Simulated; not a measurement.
We look at the formation energy of CuP4 (Pnnm) from the elements. Reaction: 4 P (black phosphorus) + Cu (fcc) → CuP4 (Pnnm). The sign is products less reactants. The value is per atom of the solid.

CuP4 (Pnnm), 10 atoms in the cell; this is a structure built by hand that this text hasn't matched to a measured one; spin state with PBE: run without spin, k-point mesh 10×8×4 on the run's own vectors.
```
CuP4
1.0
    3.18216     0.00000    -0.48252
    0.00000     4.58430     0.00000
   -1.65895     0.00000    10.56594
P Cu
8 2
Direct
  0.93243   0.08378   0.16242
  0.60754   0.41623   0.83758
  0.13779   0.07252   0.86767
  0.40216   0.42749   0.13233
  0.40216   0.57251   0.63233
  0.13779   0.92748   0.36767
  0.60754   0.58377   0.33758
  0.93243   0.91622   0.66242
  0.77009   0.75002   0.00000
  0.77009   0.24998   0.50000
```

P (black phosphorus, Cmce), 4 atoms in the cell, k-point mesh 10×8×10 on the run's own vectors. Conventional cell: a = 3.3227 Å, b = 10.1944 Å, c = 4.1607 Å, α = β = γ = 90.00°.

Cu (fcc, Fm-3m), 1 atom in the cell; spin state with PBE: run without spin, k-point mesh 28×28×28 on the run's own vectors. Conventional cell: a = 3.5631 Å, b = 3.5631 Å, c = 3.5631 Å, α = 90.00°, β = 90.00°, γ = 90.00°.

Computed with an electronic-structure code (plane waves, PAW), the program's default PAW set, cutoff 420 eV, 500 eV for r2SCAN. The structures are at rest with PBE+D3(BJ); other levels are single points on them. Neutral cells; Fermi-Dirac smearing of at most 0.10 eV in the solids, energies taken to zero width. The lattices are those relaxed with PBE+D3(BJ), so at other levels the solids can be strained, which adds to the spread. A dispersion term (D3(BJ), or D4 for r2SCAN) was computed beside these levels and is taken off wherever the name lacks it. Nuclei at rest; no vibrational terms. Cells are local rest points, mostly with their start's symmetry.

**Question.** What value does r2SCAN+D4 give?

**Answer.** 0.02 eV/atom, for 4 P (black phosphorus) + Cu (fcc) → CuP4 (Pnnm).

**Question.** How does the value move with the functional?

**Answer.** 
```json
[
 {"Functional": "PBE", "value (eV/atom)": "0.02", "less r2SCAN+D4": "0.00"},
 {"Functional": "PBE+D3(BJ)", "value (eV/atom)": "-0.01", "less r2SCAN+D4": "-0.03"}
]
```

The levels shown span 0.03 eV/atom, from PBE+D3(BJ) (-0.01) to PBE (0.02).

The program is an electronic-structure code.
